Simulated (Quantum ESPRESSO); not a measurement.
## Habitual settings against a tight run: Si (P-1, 2 atoms in the cell)

Self-consistent single point.

```
CELL_PARAMETERS angstrom
      0.00000     2.72185     2.72185
      2.72185     0.00000     2.72185
      2.72185     2.72185     0.00000
ATOMIC_POSITIONS crystal
  Si 0.23420 0.25327 0.26098
  Si 0.01580 0.99673 0.98902
```

Computed with LDA (PZ), GBRV 1.5 ultrasoft (LDA) pseudopotentials (plane waves; Quantum ESPRESSO).

Base settings: ecutwfc = 40 Ry; ecutrho = 200 Ry; occupations = fixed; potentials = {Si: si_lda_v1.uspp.F.UPF}; K_POINTS = automatic 5 5 5 0 0 0; nbnd = 8; conv_thr = 1e-08 Ry.

Tight run (finer mesh or higher cutoff; not a proven limit): ecutwfc: 40 Ry → 56 Ry; ecutrho: 200 Ry → 280 Ry; conv_thr: 1e-08 Ry → 7.3e-11 Ry; K_POINTS: automatic 5 5 5 0 0 0 → automatic 7 7 7 0 0 0. It gave pressure -1.83 GPa; largest force (vector length) 1.266 eV/Å.

Quick runs, as changes from the base:
- A: the base itself
- B: ecutwfc: 40 Ry → 32 Ry; ecutrho: 200 Ry → 160 Ry; K_POINTS: automatic 5 5 5 0 0 0 → automatic 6 6 6 0 0 0
- C: occupations: fixed → smearing; nbnd: 8 → default; conv_thr: 1e-08 Ry → 7.3e-05 Ry; K_POINTS: automatic 5 5 5 0 0 0 → automatic 4 4 4 0 0 0; smearing: default → gaussian; degauss: default → 0.036749 Ry
- D: ecutwfc: 40 Ry → 24 Ry; ecutrho: 200 Ry → 120 Ry; K_POINTS: automatic 5 5 5 0 0 0 → automatic 6 6 6 0 0 0
- E: ecutwfc: 40 Ry → 24 Ry; ecutrho: 200 Ry → 120 Ry; conv_thr: 1e-08 Ry → 7.3e-06 Ry; K_POINTS: automatic 5 5 5 0 0 0 → automatic 3 3 3 0 0 0
- F: ecutwfc: 40 Ry → 20 Ry; ecutrho: 200 Ry → 100 Ry; occupations: fixed → smearing; nbnd: 8 → default; conv_thr: 1e-08 Ry → 7.3e-05 Ry; K_POINTS: automatic 5 5 5 0 0 0 → automatic 4 4 4 1 1 1; smearing: default → fermi-dirac; degauss: default → 0.0099958 Ry
- G: tstress: true → default; ecutrho: 200 Ry → default; pseudopotentials: {Si: si_lda_v1.uspp.F.UPF} → {Si: Si.upf}; K_POINTS: automatic 5 5 5 0 0 0 → automatic 2 2 2 0 0 0; input_dft: default → hse; nqx1: default → 2; nqx2: default → 2; nqx3: default → 2 [HSE06]

Energies are extrapolated to zero smearing width, which holds to low order in the width alone (under cold and Methfessel-Paxton smearing the free energy itself is taken).

Dashes: energy of G, another energy zero; pressure of G, no comparable value; count of G, another kind of functional, whose work the count does not hold.

† marks runs with another functional, U, potentials or spin treatment: their distance from the tight run is not a convergence error alone.

The count of work is k-points × plane waves × bands × iterations; it is no time. 

The starting cell comes from a database of computed structures (which also holds hypothetical and non-ambient phases and stackings), without a prior relaxation at this level. Its atoms were displaced at random from the sites of space group no. 227. In the base run, forces exceed 1 eV/Å.

| run | energy less tight (meV/atom) | pressure less tight (GPa) | largest miss in a force vector (eV/Å) | count of work / tight |
|---|---|---|---|---|
| A | 29.7 | 0.17 | 0.017 | 0.16 |
| B | 8.5 | 0.04 | 0.005 | 0.21 |
| C | 92.6 | 0.21 | 0.131 | 0.056 |
| D | 9.0 | 0.03 | 0.005 | 0.13 |
| E | 319.2 | 1.80 | 0.130 | 0.013 |
| F | 3.4 | -0.47 | 0.052 | 0.068 |
| G† | – | – | 0.569 | – |

Among the runs at the tight run's level, the energy misses run from 3.4 to 319.2 meV/atom.
